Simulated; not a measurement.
Fluorite HgF2 was calculated with r²SCAN+SOC (PAW).

Settings: plane-wave cutoff 560 eV, 10×10×10 k mesh, Fermi–Dirac smearing 0.01 eV, PAW data made under PBE.

Cell (relaxed at this level):

```xyz
3
Lattice="0.0000 2.7717 2.7717 2.7717 0.0000 2.7717 2.7717 2.7717 0.0000" Properties=species:S:1:pos:R:3 pbc="T T T"
Hg     0.0000     0.0000     0.0000
F      1.3859     1.3859     1.3859
F      4.1576     4.1576     4.1576
```

Task: Give the computed bulk modulus B0, band gap and pressure derivative B′ of the bulk modulus.

Result: 
- bulk modulus B0: 106 GPa
- band gap: 1.07 eV (direct)
- pressure derivative B′ of the bulk modulus: 5.0
